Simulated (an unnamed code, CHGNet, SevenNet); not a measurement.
## How the c axis length of 1T (CdI2-type) MgCl2 moves with the method

No measured value is used here.

| level (code) | value (Å) |
|---|---|
| CHGNet-r²SCAN | 5.974 |
| SevenNet-l3i5 | 6.695 |
| LDA (unnamed code) | ? |
| PBE (unnamed code) | 6.790 |
| PBEsol (unnamed code) | 6.354 |
| PBE-D3(BJ) (unnamed code) | 5.860 |
| PBE-D4 (unnamed code) | ? |

Problem. Some entries are withheld; supply them.

Solution. 
- LDA (unnamed code), value (Å): 5.690
- PBE-D4 (unnamed code), value (Å): 5.921

SevenNet-l3i5: it was trained on PBE data without a dispersion term, and its long c axis is close to PBE's. LDA: LDA has no dispersion term either, though it tends to give short spacings of layers, chains or molecules. PBE, PBEsol: the cell comes from a level without a dispersion term, which matters for the spacing of layers, chains or molecules. The unnamed code's density-functional and Hartree–Fock values are scalar-relativistic unless marked +SOC, with PAW data made under PBE.

Machine-learned potentials (CHGNet-r²SCAN, SevenNet-l3i5) are trained on DFT data: a solid inside that data is no test of them.
